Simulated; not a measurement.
A run: PtS2 with a change (biaxial strain +1.00 %, plane normal [001], relaxed out of plane); PBE-D3(BJ), no SOC.

Input:

Input:
```yaml
crystal:
  lattice:
    - [3.6194725432, 0, 0]
    - [1.8097362716, 3.1345551707, 0]
    - [0, 0, 4.6335106343]
  atoms:
    - { symbol: Pt, position: [0, 0, 0] }
    - { symbol: S, position: [0.6666666667, 0.6666666667, 0.2589736806] }
    - { symbol: S, position: [0.3333333333, 0.3333333333, 0.7410263194] }
basis: { ecutwfc: 420, ecutrho_ratio: 4, xc_grid: 2, fft_grid_basis: typed }
kpoints: { mp_grid: { grid: [15, 15, 10] } }
hamiltonian:
  xc: pbe
  dispersion: d3bj
  pseudopotentials: { kind: paw }
scf: { occupations: { method: fermi_dirac, width: 0.05 } }
relax: { f_tol: 0.005, max_steps: 50, cell: { stress_tol: 0.01, fix: [a, b, gamma] } }
output: { forces: true, stress: true }
checkpoint: { write: state.ck, write_every: 1000 }
```

Output (explanatory and most iteration lines left out):

```
Relaxation: its limit of steps is 50 (relax.max_steps)
Pseudopotential: Pt, paw, valence charge 18
Pseudopotential: S, paw, valence charge 6
Crystal: 3 atoms, lattice volume = 52.569 Å³
Basis set: ecut = 420 eV, 999 PW (Γ), exchange–correlation on 50×50×64 points (8 copies of the dense FFT grid, shifted against one another)
Bands: 19, of which v1, the nominal top of the filled ones, is band 15 counted from 1 (14 counted from 0)
Symmetry: 12 space group operations
Space group: P-3m1 (ITA 164), of the structure as read, at distance tolerance 3.7e-5 Å
k-points: 238 of 2250
Functional: x = pbe(κ = 0.804, μ = 0.2195149727645171), c = pbe(β = 0.06672455060314922)
SCF iter   1: F=—  HF=-14329.457209 eV  |F-HF|=—  |Δ(HF+E_count)|=         —  Δρ=3.51e-3  dr2=3.58e-3  ethr=1.77e-3  ⟨swp⟩=5.1  Hψ=22104  notcnv=0
SCF iter   2: F=—  HF=-14329.457677 eV  |F-HF|=—  |Δ(HF+E_count)|=   4.68e-4  Δρ=1.69e-3  dr2=8.34e-4  ethr=1.19e-5  ⟨swp⟩=2.2  Hψ=7616  notcnv=0
SCF 1 converged in 6 iterations: F = -14329.457880 eV  dr2 = 3.98e-9
relax step   1: F+E_penalty+E_count = -14329.45787995 eV  Δ(F+E_penalty+E_count) = +0.000e0 eV  max|allowed force component| = 1.410e-1 eV/Å  Δτ_max = 0.0000 Å  P = -2.708 GPa  Ω = 52.569 Å³  fix = [a, b, gamma]  reactions: a -3.418, b -3.418 GPa  (6 SCF iters, dr2 threshold 1.00e-7 eV, accepted)
[... steps on the carried basis left out ...]
relax step   6: F+E_penalty+E_count = -14329.46019029 eV  Δ(F+E_penalty+E_count) = -1.555e-6 eV  max|allowed force component| = 3.147e-5 eV/Å  Δτ_max = 0.0001 Å  P = -1.619 GPa  Ω = 52.031 Å³  energy of the carried Pulay correction = +1.368e-6 eV  fix = [a, b, gamma]  reactions: a -2.429, b -2.429 GPa  (8 SCF iters, accepted)
Crystal: 3 atoms, lattice volume = 52.031 Å³
SCF iter   1: F=—  HF=-14329.460196 eV  |F-HF|=—  |Δ(HF+E_count)|=         —  Δρ=1.14e-6  dr2=4.64e-10  ethr=8.95e-8  ⟨swp⟩=3.0  Hψ=34918  notcnv=0
SCF iter   2: F=—  HF=-14329.460190 eV  |F-HF|=—  |Δ(HF+E_count)|=   6.43e-6  Δρ=5.66e-7  dr2=1.29e-10  ethr=1.55e-12  ⟨swp⟩=3.5  Hψ=11654  notcnv=0
SCF 7 converged in 11 iterations: F = -14329.460190 eV  dr2 = 2.33e-18
SCF converged after 11 iterations
Free energy (F): -14329.460190 eV
Internal energy: -14329.458716 eV  (E = F + TS)
E sigma→0 (E₀):  -14329.459453 eV
Entropy (-TS):   -0.001474 eV (-0.491 meV/atom)
Fermi energy:    12.313631 eV
  E_disp       = -1.350314  (pairwise vdW)
--- Forces (eV/Å), atoms counted from 1 ---
  atom   1  Pt    -0.00000000     0.00000000     0.00000000
  atom   2  S     -0.00000000    -0.00000000     0.00003181
  atom   3  S      0.00000000     0.00000000    -0.00003181
--- Stress (GPa, compression-positive) ---
       -2.428971       0.000000      -0.000000
        0.000000      -2.428971      -0.000000
       -0.000000      -0.000000      -0.000182
  P = ⅓ Tr σ = -1.6194 GPa (-16.194 kbar)
--- Relaxed structure (5 steps of the walk, 5 accepted, 2 SCFs on fresh bases) ---
  cell:  # Å, volume = 52.0312 Å³
    - [3.6194725431933787, -2.041166726402302e-96, -4.112471235425693e-18]
    - [1.8097362715966894, 3.1345551707057346, -2.056235617712849e-18]
    - [-5.2646287477528025e-18, -3.612834374863314e-33, 4.586091074166753]
  atoms:
    - { symbol: Pt, position: [-1.855834996994967e-34, -3.4561063204190193e-35, 3.119886864931586e-20] }
    - { symbol: S, position: [0.6666666666666666, 0.6666666666666665, 0.2587677842425876] }
    - { symbol: S, position: [0.3333333333333333, 0.33333333333333326, 0.7412322157574124] }
```

With Pt present, leaving out spin-orbit coupling can change the band edges. Stability against distortions was not tested. The final runs are not spin-polarised. The cell was made from PtS$_{2}$ in the CdI2 type structure (space group P-3m1, No. 164; layered, stacked along the Cartesian z axis) by this change: biaxial strain +1.00 %, plane normal [001], relaxed out of plane.
